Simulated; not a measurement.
## Amorphous IGZO (In$_{12}$Ga$_{12}$Zn$_{12}$O$_{49}$)

It comes from a first-principles melt-quench run, relaxed afterwards. The hot cell started wider than the set density and was brought back towards it in steps. It is a model cell: composition and starting density were chosen by hand, and all elements were melted together. No dispersion term was used.

Methods: PBE, scalar-relativistic without spin-orbit coupling; r2SCAN, scalar-relativistic without spin-orbit coupling; HSE06, scalar-relativistic without spin-orbit coupling. Geometry, pressure, stress and energy are those of the PBE run. Its sampling: a 2×2×2 Γ-centred mesh; Fermi-Dirac width 0.02 eV; no spin polarisation. Other functionals are single points at the zone centre (r2SCAN at 500 eV; exact exchange cut at the cell's faces), free to take moments where seeds were set. The usual formal charges leave 2 holes over, so the level spacing at the Fermi energy parts defect or band states and needn't be the band gap. At PBE the levels at the filled edge of the gap are localised (band-tail or defect states).

- Number of atoms in the cell = 85
- Density (held, not predicted) = 5.58 g/cm³
- Volume per atom = 13.25 Å³
- Pressure on a 2×2×2 Γ-centred mesh = 30.2 kbar
- Largest force and stress component on that mesh (the relaxation ran on the zone centre alone) = 0.05 eV/Å and 3.1 GPa
- Energy relative to spinel ZnGa2O4 + bixbyite In2O3 + wurtzite ZnO + O2 gas (lowest mix at this level among the phases computed, not always the ambient ones) = 0.228 eV/atom
- Level spacing at the Fermi energy on a 2×2×2 Γ-centred mesh (PBE) = 0.53 eV
- Level spacing at the Fermi energy at the zone centre (PBE) = 0.56 eV
- Level spacing at the Fermi energy at the zone centre (r2SCAN) = 1.01 eV
- Level spacing at the Fermi energy at the zone centre (HSE06) = 2.17 eV

Cut-offs for bonds: In-In 3.12 Å, In-Ga 2.90 Å, In-Zn 2.90 Å, In-O 2.62 Å, Ga-Ga 2.68 Å, Ga-Zn 2.68 Å, Ga-O 2.44 Å, Zn-Zn 2.68 Å, Zn-O 2.44 Å, O-O 1.58 Å. Two cations that share two anions don't count as bonded, nor two that share one unless they lie closer than In-In 3.04 Å, In-Ga 2.82 Å, In-Zn 2.82 Å, Ga-Ga 2.61 Å, Ga-Zn 2.61 Å, Zn-Zn 2.61 Å.

```
Property                                                                                                                 Value
---------------------------------  -------------------------------------------------------------------------------------------
Mean coordination of In by anions                                                          5.25 (1 with 4, 7 with 5, 4 with 6)
Mean coordination of Ga by anions                                                          4.42 (8 with 4, 3 with 5, 1 with 6)
Mean coordination of Zn by anions  4.25 (1 with 3, 8 with 4, 2 with 5, 1 with 6); 2 close contacts or bonds to cations besides
Mean coordination of O                                                                             3.45 (27 with 3, 22 with 4)
Mean In-O bond                                                                            2.175 Å (spread 0.098 Å, 63 counted)
Mean Ga-O bond                                                                            1.923 Å (spread 0.101 Å, 53 counted)
```

Its density started from a set value of 5.58 g/cm³. The simulated quench (nominally 1100 K/ps over its main leg) is rapid and tends to freeze in more defects than a deposited or slowly cooled glass has. A cell of this size samples the disorder only roughly. The volume was held where the preparation left it and the shape relaxed, at a PBE pressure of 3.0 GPa. Stress components on the final sampling reach 3.1 GPa.
